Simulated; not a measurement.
Migration barriers: interstitial H in tetragonal SrTiO3, charge state +1

Defect: interstitial H in tetragonal SrTiO3, charge state +1. All values below come from PBE, PAW (plane waves to 420 eV).

Cell of 80 host sites held at the relaxed PBE lattice; one k-point at (0.250, 0.250, 0.250); Fermi-Dirac width 0.01 eV, spin-restricted; finite-size errors left in. Energies are static. The charge state is imposed; whether it is stable for some Fermi level was not computed. Sites that were not tried may lie lower.

Barriers: single points on a 2×2×2 k-point mesh shifted by half a step at the bands' geometries.

| Route | Start site over the lowest site run (eV) | Hop (Å) | Forward barrier (eV) | Backward barrier (eV) | Neighbours at the start | Neighbours at the saddle | Saddle order | Forward, on the band's own sampling (eV) |
|---|---|---|---|---|---|---|---|---|
| a concerted move, in which H travels most | 0.00 | 1.07 | 0.15 | 0.15 | O at 0.98, O at 2.03, O at 2.05 Å | O at 0.97 Å | not checked | 0.16 |
| a concerted move, in which H travels most | 0.00 | 1.07 | 0.16 | 0.15 | O at 0.98, 2 O at 2.04 Å | O at 0.96 Å | not checked, on a symmetry element | 0.17 |

Paths come from CI-NEB runs.  A band can be held on a symmetry element, so unchecked saddle points there may be too high.
